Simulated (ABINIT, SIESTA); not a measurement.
A SIESTA input for a self-consistent single point of NbRu (P1, 2 atoms in the cell) (DFT, GGA PBEsol, numerical atomic orbitals DZP, PseudoDojo PBEsol standard norm-conserving potentials (rewritten from UPF to PSML)):

```
# files in the folder: Nb.psml Ru.psml (PseudoDojo PBEsol standard)
SystemName  NbRu
SystemLabel NbRu

NumberOfAtoms                2
NumberOfSpecies              2
%block ChemicalSpeciesLabel
  1 41 Nb
  2 44 Ru
%endblock ChemicalSpeciesLabel
LatticeConstant              1.0 Ang
%block LatticeVectors
     3.053470000    0.000000000    0.000000000
     0.000000000    3.053470000    0.000000000
     0.000000000    0.000000000    3.425020000
%endblock LatticeVectors
AtomicCoordinatesFormat      Ang
%block AtomicCoordinatesAndAtomicSpecies
     0.005294717    0.018088756   -0.009497580  1
     1.521440283    1.508646244    1.722007580  2
%endblock AtomicCoordinatesAndAtomicSpecies

XC.functional                GGA
XC.authors                   PBEsol
PAO.BasisSize                DZP
PAO.EnergyShift              0.01 Ry
MeshCutoff                   350 Ry
%block kgrid.MonkhorstPack
    8   0   0  0.0
    0   8   0  0.0
    0   0   7  0.0
%endblock kgrid.MonkhorstPack
OccupationFunction           FD
ElectronicTemperature        100.0 meV

MaxSCFIterations             150
SCF.Mixer.Method             Broyden
SCF.Mixer.Weight             0.2
SCF.Mixer.History            6
SCF.DM.Tolerance             1.0E-04
Diag.ParallelOverK           true
WriteForces                  true
Charge.Mulliken              end
```

Give the ABINIT input for the same structure, mesh, smearing and functional.

This is the input that was run; spellings and numerical settings could be chosen otherwise.

```
# NbRu, PseudoDojo nc-sr-04 PBEsol standard
pp_dirpath "./"
pseudos "Nb.upf, Ru.upf"
acell 3*1.0
rprim
         5.7702220298    0.0000000000    0.0000000000
         0.0000000000    5.7702220298    0.0000000000
         0.0000000000    0.0000000000    6.4723497714
natom 2
ntypat 2
znucl 41 44
typat 1 2
xcart
         0.0100055650    0.0341827953    6.4544019454
         2.8751054499    2.8509282196    3.2541227116
ecut 1143 eV
ixc -116133
occopt 3
tsmear 0.00367493
nband 21
kptopt 1
ngkpt 8 8 7
nshiftk 1
shiftk 0 0 0
nstep 60
tolvrs 1.0e-10
prtwf 0
prtden 0
```

Basis settings and potentials, where a program has them, do not carry over. This input uses DFT, PBEsol, plane waves, norm-conserving pseudopotentials (PseudoDojo nc-sr-04 PBEsol standard).

The starting cell comes from a database of computed structures (which also holds hypothetical and non-ambient phases and stackings), without a prior relaxation at this level. Its atoms were displaced at random from the sites of space group no. 123.
